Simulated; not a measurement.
Fluorite HgF₂ was calculated with HSE06 (plane waves, PAW).

Settings: plane-wave cutoff 460 eV, 8×8×8 k mesh, Fermi–Dirac smearing 0.01 eV, scalar-relativistic PAW data made under PBE.

Computed at the level's own relaxed cell.

**Question.** What does this level give for the lattice parameter a, bulk modulus B0, volume per atom and band gap?

**Answer.** 
* **lattice parameter a**: 5.565 Å
* **bulk modulus B0**: 99.3 GPa
* **volume per atom**: 14.36 Å³/atom
* **band gap**: 2.90 eV (on the SCF k mesh)

Spin–orbit coupling is not included.

Computed values are for the static lattice.

It cost around 10 core-minutes (rough) of CPU time.

The program is an electronic-structure code.
